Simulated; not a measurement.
```yaml
crystal:
  lattice:
    - [-0.02437, 6.02701, 5.99740]
    - [5.97303, 0.00000, 5.97303]
    - [5.99609, 6.02571, -0.02306]
  atoms:
    - { symbol: Ge, position: [0.99455, 0.99463, 0.01370] }
    - { symbol: Ge, position: [0.00336, 0.00693, 0.48279] }
    - { symbol: Ge, position: [0.99455, 0.49712, 0.01370] }
    - { symbol: Sn, position: [0.98944, 0.51015, 0.49026] }
    - { symbol: Ge, position: [0.49618, 0.99537, 0.01308] }
    - { symbol: Ge, position: [0.50925, 0.99120, 0.48972] }
    - { symbol: Ge, position: [0.49894, 0.49994, 0.00118] }
    - { symbol: Ge, position: [0.50925, 0.50982, 0.48972] }
    - { symbol: Ge, position: [0.12690, 0.12487, 0.12337] }
    - { symbol: Sn, position: [0.13057, 0.11033, 0.63098] }
    - { symbol: Ge, position: [0.13017, 0.62860, 0.11262] }
    - { symbol: Sn, position: [0.13057, 0.62812, 0.63098] }
    - { symbol: Ge, position: [0.62509, 0.12328, 0.12548] }
    - { symbol: Sn, position: [0.62458, 0.12455, 0.62633] }
    - { symbol: Ge, position: [0.62509, 0.62615, 0.12548] }
    - { symbol: Ge, position: [0.61150, 0.62893, 0.63063] }
```

The mixing enthalpy is taken against the end members in the diamond type, relaxed in the same cell and mesh.

Methods: PBE (plane waves to 420 eV, PAW); HSE06 (plane waves to 420 eV, PAW). Geometries and values that name no level are of the first. No spin–orbit coupling. Its k-point mesh 4×4×4, Fermi–Dirac width 0.01 eV. HSE06 ran on meshes of its own (3×3×3); its edges and gaps are taken over the mesh and over extra points off it, mostly where PBE has its edges.

Task: Give the composition and order of this alloy cell, and its volume, bond lengths, mixing enthalpy and gap.

Result: A 16-atom cell of (Ge,Sn) started in the diamond structure, site fractions Ge 0.750, Sn 0.250, short-range order 0.00 in the first shell of the mixed sites (0 is random, a negative value favours unlike neighbours), space group Cm at the end.
The volume per atom comes out as 27.09 Å³. The Ge–Ge bonds is 2.555 Å on average, from 2.499 to 2.606 (18) and the Ge–Sn bonds is 2.648 Å on average, from 2.628 to 2.689 (12). The Sn–Sn bonds comes out as 2.769 Å on average, from 2.769 to 2.769 (2) and the mixing enthalpy per site of the mixed sublattice comes out as 58 meV. The departure of the mean lattice parameter from Vegard's line is +0.4 % and the PBE gap over the mesh and listed points off it is closed or nearly so. The HSE06 gap (3×3×3 mesh) comes out as 0.05 eV.
